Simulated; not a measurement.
This concerns the formation energy of Si3Ge (P-4m2) from the elements. Reaction: Ge (diamond) + 3 Si (diamond) → Si3Ge (P-4m2). Negative: the products are lower in energy. The value is per atom of the solid.

Si3Ge (P-4m2), 4 atoms in the cell; this is a structure built by hand that this text hasn't matched to a measured one, k-point mesh 10×10×6 on the run's own vectors.
```
GeSi3
1.0
    3.91228     0.00000     0.00000
    0.00000     3.91228     0.00000
    0.00000     0.00000     5.53214
Si Ge
3 1
Cartesian
  1.95614   0.00000   4.18160
  0.00000   0.00000   0.00000
  0.00000   1.95614   1.35054
  1.95614   1.95614   2.76607
```

Ge (diamond, Fd-3m), 2 atoms in the cell, k-point mesh 10×10×10 on the run's own vectors. Conventional cell: a = b = c = 5.7599 Å, α = β = γ = 90.00°.

Si (diamond, Fd-3m), 2 atoms in the cell, k-point mesh 10×10×10 on the run's own vectors. Conventional cell: a = b = c = 5.470 Å, α = β = γ = 90.00°.

Computed with an electronic-structure code (plane waves, PAW), the program's default PAW set, cutoff 420 eV. The structures are at rest with PBE; other levels are single points on them. HSE06 runs on coarser k-point meshes, mended by the PBE difference between the two meshes. Neutral cells; Fermi-Dirac smearing of at most 0.05 eV in the solids, energies taken to zero width. The lattices are those relaxed with PBE, so at other levels the solids can be strained, which adds to the spread. A dispersion term (D3(BJ), or D4 for r2SCAN) was computed beside these levels and is taken off wherever the name lacks it. No zero-point or thermal terms.

Problem. Predict the value from PBE.

Solution. 0.01 eV/atom, for Ge (diamond) + 3 Si (diamond) → Si3Ge (P-4m2).

Problem. How does the value move with the functional?

Solution. 
```json
[
 {"Method": "HSE06", "value (eV/atom)": "0.01", "less PBE": "0.00"}
]
```

The levels shown span only 0.00 eV/atom, too little to tell them apart.

The program is a code for electronic structure.
